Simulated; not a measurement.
Cell and atoms of amorphous Se₆₄:

```xyz
64
Lattice="12.3783 0.0000 0.0000 0.0000 12.3783 0.0000 0.0000 0.0000 12.3783" Properties=species:S:1:pos:R:3 pbc="T T T"
Se    12.2215     7.7465     3.1616
Se     1.5926     1.6607     4.3829
Se     6.0344     9.2204     2.5133
Se    10.0948     2.3196     0.4485
Se     7.1542     4.8270     5.1289
Se     5.8093     4.3837     1.7471
Se    11.6888     1.9782     2.3276
Se     0.1236     8.7486     5.3098
Se     1.0410     4.2147    12.3505
Se    10.1592     0.4339    11.4732
Se     1.2748     5.0272     8.8020
Se     7.1664     3.1787     7.9731
Se     2.3067     3.6879    10.4333
Se     7.2274     0.9966     1.2742
Se     7.2622    11.4167     5.4176
Se     2.4828     8.8697     5.3666
Se     5.9283     8.0578     5.8586
Se     9.1559    10.8506     9.1752
Se    10.3954     5.8295     7.4804
Se     5.8406    12.0327    10.6026
Se     7.0402    12.0036     8.5798
Se     2.7251     1.4237     7.8873
Se    11.3772     4.0456     8.6143
Se     6.0477     6.6022     3.9495
Se     3.0470     6.8565     6.4311
Se     7.9768     9.2868     6.0573
Se     2.7946     7.7300     8.7053
Se     1.4848    12.0861    10.6881
Se     6.0809     1.7596    11.6866
Se     9.5917    10.0529     2.8239
Se    11.6881     8.7168     9.2390
Se     2.1868     0.5096     0.4149
Se     9.6727     6.1567    11.9159
Se     3.7499     3.4696     2.6225
Se    12.2799     9.4505     0.0621
Se    10.4396    10.8866     7.2189
Se     5.7089     2.6274     6.2061
Se     9.8675     2.3496     5.2363
Se     2.1163     6.1413     0.8280
Se     4.2194     9.5591     8.6663
Se     0.2882    12.1449     7.3823
Se    10.7306     5.3445     1.4848
Se     8.8779    12.0898     3.6562
Se    12.0514     1.1080    10.1425
Se     7.9699     9.3180     1.1527
Se     5.3285     0.4815     2.6757
Se     9.2238     2.0203     7.4836
Se     1.3315     9.2391     1.8718
Se     6.2495     6.2200     8.6279
Se     9.6302     7.5039     9.0002
Se     0.6919    11.7964     5.0934
Se     8.2526     4.4146    11.1265
Se     2.4855     5.3816     3.0843
Se     9.9041     5.9803     3.7237
Se     5.7907     8.1795    11.8141
Se     6.0013     5.1924    10.6618
Se     0.3725     7.5104    11.0157
Se     4.5237     0.5135     6.7059
Se     6.3181     8.6706     9.6852
Se     4.5568    10.8946     1.6452
Se     7.4029     3.3671     3.1365
Se     0.3145    12.2852     1.8362
Se    11.1923     4.3506     4.8149
Se     1.6756     2.9704     6.3046
```

Level of theory: PBE, scalar-relativistic without spin-orbit coupling, PAW (unnamed code default set, large-core Se) (plane waves to 420 eV).

A CHGNet melt-quench gave the starting glass, which DFT then relaxed. The hot cell started wider than the set density and was brought back towards it in steps. It is the lowest in DFT energy of 4 quenches. It is a model cell: composition and starting density were chosen by hand, and all elements were melted together. No dispersion term was used. A short ab initio anneal came between quench and relaxation. Its final density is the set value, 4.425 g/cm³. The quench (nominally 18 K/ps over its main leg) was far faster than any real one, so the model tends to hold more defects than a real film. One small periodic cell is one sample of the glass; other quenches scatter about these values. The volume was held where the preparation left it, at a PBE pressure of 1.7 GPa. Stress components on the final sampling reach 2.0 GPa.

Cut-offs for bonds: Se-Se 2.70 Å.

**Question.** Give the coordination numbers, mean bond lengths and angles.

**Answer.** 
```yaml
Mean coordination of Se: 2.00 (1 with 1, 62 with 2, 1 with 3)
Mean Se-Se bond: 2.397 Å (spread 0.070 Å, 64 counted)
Bond angle at Se: mean 102.6°, spread 6.0°
```

**Question.** Which atoms depart from the most common coordination of their element?

**Answer.** Se55 has 1 (Se59 2.25 Å); Se59 has 3 (Se55 2.25 Å, Se40 2.50 Å, Se49 2.67 Å).
